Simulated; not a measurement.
A 97-atom cell of O on the N site + 1 H in wurtzite GaN, charge +2, off equilibrium (a step of a relaxation). All values below come from PBE, PAW (plane waves to 420 eV). 2×2×2 shifted k-points, no spin polarisation. The relaxation began from host sites, with small random moves. Other starts of this defect can end lower.

```
97
Lattice="9.655 0.000 0.000 0.000 11.149 0.000 0.000 0.000 10.486" Properties=species:S:1:pos:R:3 pbc="T T T"
Ga    -0.001     1.866     5.237
Ga    -0.016     4.335     2.841
Ga     1.766     0.784     2.652
Ga     1.658     4.677     5.299
O      0.014     1.586     1.857
N     -0.002     3.764     4.646
N      1.598     0.936     4.564
N      1.637     4.688     1.971
Ga     0.000     1.789    10.277
Ga    -0.007     3.713     7.873
Ga     1.619     0.910     7.827
Ga     1.613     4.646    10.455
N     -0.007     1.854     7.199
N     -0.001     3.681     9.873
N      1.632     0.903     9.822
N      1.604     4.643     7.248
Ga    -0.007     7.439     5.252
Ga    -0.006     9.278     2.624
Ga     1.648     6.583     2.628
Ga     1.599    10.209     5.236
N     -0.008     7.425     1.976
N     -0.007     9.290     4.589
N      1.606     6.511     4.597
N      1.617    10.170     1.954
Ga    -0.006     7.424    10.478
Ga    -0.008     9.284     7.849
Ga     1.605     6.514     7.865
Ga     1.617    10.184    10.448
N     -0.007     7.427     7.219
N     -0.007     9.281     9.830
N      1.601     6.496     9.844
N      1.604    10.209     7.206
Ga     3.223     1.861     5.244
Ga     3.221     3.710     2.648
Ga     4.821     0.929     2.617
Ga     4.822     4.647     5.250
N      3.191     1.862     1.965
N      3.210     3.716     4.608
N      4.821     0.935     4.580
N      4.819     4.627     1.979
Ga     3.232     1.858    10.470
Ga     3.222     3.711     7.868
Ga     4.819     0.922     7.849
Ga     4.821     4.637    10.489
N      3.211     1.856     7.211
N      3.211     3.707     9.847
N      4.825     0.924     9.831
N      4.822     4.640     7.218
Ga     3.222     7.443     5.247
Ga     3.247     9.272     2.620
Ga     4.821     6.481     2.627
Ga     4.820    10.224     5.238
N      3.245     7.436     1.954
N      3.214     9.299     4.584
N      4.822     6.501     4.593
N      4.822    10.238     1.956
Ga     3.224     7.423    10.467
Ga     3.219     9.282     7.845
Ga     4.821     6.496     7.862
Ga     4.820    10.212    10.465
N      3.214     7.426     7.214
N      3.221     9.278     9.823
N      4.821     6.485     9.835
N      4.822    10.219     7.206
Ga     6.428     1.861     5.244
Ga     6.411     3.707     2.643
Ga     7.883     0.800     2.658
Ga     7.993     4.671     5.298
N      6.444     1.868     1.954
N      6.433     3.718     4.605
N      8.050     0.935     4.577
N      8.009     4.676     1.969
Ga     6.425     1.852    10.451
Ga     6.420     3.712     7.867
Ga     8.027     0.910     7.831
Ga     8.031     4.643    10.457
N      6.429     1.856     7.213
N      6.434     3.710     9.849
N      8.023     0.899     9.824
N      8.040     4.644     7.246
Ga     6.419     7.441     5.248
Ga     6.394     9.276     2.619
Ga     7.994     6.596     2.632
Ga     8.043    10.204     5.242
N      6.402     7.437     1.953
N      6.430     9.297     4.581
N      8.036     6.509     4.595
N      8.034    10.179     1.949
Ga     6.419     7.419    10.465
Ga     6.422     9.282     7.849
Ga     8.037     6.512     7.869
Ga     8.028    10.173    10.459
N      6.429     7.425     7.214
N      6.423     9.279     9.825
N      8.043     6.496     9.846
N      8.038    10.210     7.205
H      0.027     2.519     2.175
```

Which atoms (counted from 1) feel the largest forces, and how much energy is released by the end of this relaxation?


| atom | Fx | Fy | Fz | size (eV/Å) |
|---|---|---|---|---|
| H97 | 0.02 | -0.61 | -0.29 | 0.67 |
| O5 | -0.11 | 0.17 | 0.26 | 0.33 |
| Ga9 | -0.01 | 0.20 | -0.26 | 0.33 |
| N8 | -0.21 | -0.12 | 0.05 | 0.25 |
| Ga66 | 0.20 | 0.12 | 0.00 | 0.23 |
Relaxation lowers the energy by 0.070 eV.
